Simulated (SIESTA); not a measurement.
SIESTA run on AlCo (Pm-3m, 2 atoms in the cell): self-consistent single point.

Computed with GGA PBE, numerical atomic orbitals DZP, PseudoDojo PBE standard norm-conserving potentials (rewritten from UPF to PSML) in SIESTA.

The change in words: lattice scaled by 0.98. Reference geometry:
```
AlCo
1.0
    2.79515     0.00000     0.00000
    0.00000     2.79515     0.00000
    0.00000     0.00000     2.79515
Al Co
1 1
Direct
  0.00000   0.00000   0.00000
  0.50000   0.50000   0.50000
```

Reference input (self-consistent single point, DFT, GGA PBE, numerical atomic orbitals DZP, PseudoDojo PBE standard norm-conserving potentials (rewritten from UPF to PSML)): XC.functional = GGA; XC.authors = PBE; potentials = PseudoDojo PBE standard; PAO.BasisSize = DZP; PAO.EnergyShift = 0.01 Ry; MeshCutoff = 350 Ry; kgrid.MonkhorstPack = 9 9 9; OccupationFunction = MP; OccupationMPOrder = 0; ElectronicTemperature = 3156.43 K; MaxSCFIterations = 150; SCF.Mixer.Method = Broyden. This run's input differs from it in these lines:

```diff
@@ -10,3 +10,3 @@
 %endblock ChemicalSpeciesLabel
-LatticeConstant              2.795153 Ang
+LatticeConstant              2.739250 Ang
 %block LatticeVectors
```

Log, with long lists cut:

```
        iscf     Eharris(eV)        E_KS(eV)     FreeEng(eV)     dDmax    Ef(eV) dHmax(eV)
   scf:    1    -4175.389194    -4214.939981    -4214.941471  1.266117 -3.359502 23.184518
   scf:    2    -4224.996854    -4226.945726    -4226.967038  0.265140 -6.047261  3.305081
   scf:    3    -4227.371459    -4227.295747    -4227.316459  0.025026 -5.644794  0.316788
   scf:    4    -4227.319286    -4227.309413    -4227.330768  0.048225 -5.622062  0.205424
   scf:    5    -4227.310287    -4227.310299    -4227.331624  0.002095 -5.646500  0.021849
   [... 3 lines left out ...]
   scf:    9    -4227.310303    -4227.310304    -4227.331644  0.000139 -5.648857  0.002644
   scf:   10    -4227.310300    -4227.310302    -4227.331644  0.000109 -5.648974  0.000566
   scf:   11    -4227.310302    -4227.310302    -4227.331644  0.000039 -5.649151  0.000122
   scf:   12    -4227.310302    -4227.310302    -4227.331644  0.000009 -5.649206  0.000076
SCF Convergence by DM+H criterion
max |DM_out - DM_in|         :     0.0000092427
max |H_out - H_in|      (eV) :     0.0000758214
SCF cycle converged after 12 iterations

Using DM_out to compute the final energy and forces

siesta: E_KS(eV) =            -4227.3103

siesta: E_KS - E_eggbox =     -4227.3103

siesta: Atomic forces (eV/Ang):
     1    0.000000   -0.000000    0.000000
     2   -0.000000   -0.000000   -0.000000
   Tot   -0.000000   -0.000000   -0.000000
   Max    0.000000
   Res    0.000000    sqrt( Sum f_i^2 / 3N )
   Max    0.000000    constrained

Stress tensor Voigt[x,y,z,yz,xz,xy] (kbar):     -265.79     -265.79     -265.79        0.00        0.00        0.00
(Free)E + p*V (eV/cell)    -4223.9219
Target enthalpy (eV/cell)    -4227.3316

siesta: Program's energy decomposition (eV):
siesta: FreeEng =     -4227.331644

   [... lines left out ...]
siesta:    -0.165893    0.000000    0.000000
siesta:     0.000000   -0.165893    0.000000
siesta:     0.000000    0.000000   -0.165893

siesta: Cell volume =         20.553937 Ang**3

siesta: Pressure (static):
siesta:                Solid            Molecule  Units
siesta:           0.00180681          0.00180681  Ry/Bohr**3
siesta:           0.16589322          0.16589322  eV/Ang**3
siesta:         265.79024643        265.79024643  kBar
```

The run converged in 12 iterations. Against the reference run the free energy goes up by 73.7 meV/atom and the pressure goes from 10.75 to 26.58 GPa.

The starting cell comes from a database of computed structures (which also holds hypothetical and non-ambient phases and stackings), without a prior relaxation at this level. Its lattice was rescaled by a random factor within 2.5 % of one. For this run, on top of that: lattice scaled by 0.98. Spin polarisation is off. Values carry the incompleteness of an atom-centred basis. With a pressure of about 27 GPa the cell is away from its equilibrium volume at this level.

Cost on one core of a shared machine: just under a minute.
